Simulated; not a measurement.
Take YN in the rock salt structure (space group Fm-3m, No. 225; a = 4.896 Å) as the base. Axes: x, y, z lie along the cube axes.

Structures relaxed with r2SCAN/PAW, spin-orbit coupling left out.

Base:

Simulated powder pattern, Mo Kα, λ = 0.71073 Å (kinematic, ideal powder, no thermal factors, no anomalous dispersion; the 14 strongest lines at most, above 2 %, up to 2θ = 40°):

```csv
2θ (°),I/Imax (%),hkl
14.45,100,(111)
16.69,95,(200)
23.70,69,(220)
27.86,53,(311)
29.13,24,(222)
33.76,11,(400)
36.89,23,(331)
37.89,31,(420)
```

Modification: biaxial strain +3.00 %, plane normal [001], relaxed out of plane (Cartesian); in-plane vectors clamped, the third vector and the atoms free.

Predict the new powder pattern.


Simulated powder pattern, Mo Kα, λ = 0.71073 Å (kinematic, ideal powder, no thermal factors, no anomalous dispersion; the 14 strongest lines at most, above 2 %, up to 2θ = 40°):

```
2θ (°)  I/Imax (%)    hkl
------  ----------  -----
14.24          100  (111)
16.21           67  (200)
16.94           30  (002)
23.00           24  (220)
23.53           46  (202)
27.15           37  (311)
28.06           17  (113)
28.70           25  (222)
32.75          8.0  (400)
35.87          8.0  (331)
36.58           15  (313)
36.74           11  (420)
37.09           11  (402)
38.13          9.7  (204)
```

The indices refer to the base's conventional cell; one index is shown for lines that coincide. The space group is now I4/mmm (No. 139).

Whether these cells are dynamically stable was not tested.
